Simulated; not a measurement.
The reference is LiNbO3 in its high-temperature paraelectric phase, not the polar R3c phase stable at room temperature (space group R-3c, No. 167; a = 5.182 Å, c = 13.648 Å (hexagonal axes)).

The values are results of PBEsol, no spin-orbit coupling, not measurements.

Before the change:

* **Band gap**: 2.55 eV
* **Density**: 4.64 g/cm³

Now apply this change: a hydrostatic pressure of 1.5 GPa.

Question: Estimate the effect on the band gap and density.

Answer: The band gap goes up by 0.03 eV, from 2.55 eV to 2.58 eV; the density rises by 0.045 g/cm³ (4.64 g/cm³ → 4.69 g/cm³).

Load acts through the strain it causes; cell and atoms are relaxed under it. Symmetry keeps the crystal from relaxing into the polar phase.
